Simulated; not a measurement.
```yaml
crystal:
  lattice:
    - [3.86904, 0.00000, 0.00000]
    - [0.00000, 3.86904, 0.00000]
    - [0.00000, 0.00000, 44.30726]
  atoms:
    - { symbol: Al, position: [0.00000, 0.00000, 0.99990] }
    - { symbol: P, position: [0.50000, 0.00000, 0.03114] }
    - { symbol: Al, position: [0.50000, 0.50000, 0.06241] }
    - { symbol: P, position: [0.00000, 0.50000, 0.09367] }
    - { symbol: Al, position: [0.00000, 0.00000, 0.12493] }
    - { symbol: P, position: [0.50000, 0.00000, 0.15619] }
    - { symbol: Al, position: [0.50000, 0.50000, 0.18745] }
    - { symbol: P, position: [0.00000, 0.50000, 0.21871] }
    - { symbol: Al, position: [0.00000, 0.00000, 0.24997] }
    - { symbol: P, position: [0.50000, 0.00000, 0.28123] }
    - { symbol: Al, position: [0.50000, 0.50000, 0.31248] }
    - { symbol: P, position: [0.00000, 0.50000, 0.34374] }
    - { symbol: Al, position: [0.00000, 0.00000, 0.37500] }
    - { symbol: P, position: [0.50000, 0.00000, 0.40626] }
    - { symbol: Al, position: [0.50000, 0.50000, 0.43752] }
    - { symbol: P, position: [0.00000, 0.50000, 0.46877] }
    - { symbol: Al, position: [0.00000, 0.00000, 0.50003] }
    - { symbol: P, position: [0.50000, 0.00000, 0.53129] }
    - { symbol: Al, position: [0.50000, 0.50000, 0.56255] }
    - { symbol: P, position: [0.00000, 0.50000, 0.59381] }
    - { symbol: Al, position: [0.00000, 0.00000, 0.62507] }
    - { symbol: P, position: [0.50000, 0.00000, 0.65633] }
    - { symbol: Al, position: [0.50000, 0.50000, 0.68759] }
    - { symbol: P, position: [0.00000, 0.50000, 0.71886] }
    - { symbol: Al, position: [0.00000, 0.00000, 0.75010] }
    - { symbol: P, position: [0.50000, 0.00000, 0.78125] }
    - { symbol: Ga, position: [0.50000, 0.50000, 0.81257] }
    - { symbol: P, position: [0.00000, 0.50000, 0.84380] }
    - { symbol: Ga, position: [0.00000, 0.00000, 0.87500] }
    - { symbol: P, position: [0.50000, 0.00000, 0.90620] }
    - { symbol: Ga, position: [0.50000, 0.50000, 0.93743] }
    - { symbol: P, position: [0.00000, 0.50000, 0.96875] }
```

Calculation: PBE (plane waves to 420 eV, PAW). Spin–orbit coupling is left out; PBE gaps are too small against experiment. Its k-point mesh 6×6×1, Fermi–Dirac width 0.01 eV.

Q: This cell holds two materials in layers. Name them, and give its gap.

A: A (001) superlattice of 13 double layers of AlP and 3 of GaP (both in the zinc blende type), in-plane lattice that of Si; the cell holds Al13P16Ga3.
| Property | Result |
|---|---|
| strain of bulk AlP held on this lattice, in plane and along the normal | -0.66 %, then +0.60 % |
| strain of bulk GaP held on this lattice, in plane and along the normal | -0.63 %, then +0.53 % |
| PBE gap of the superlattice over the mesh and listed points off it | 1.41 eV |
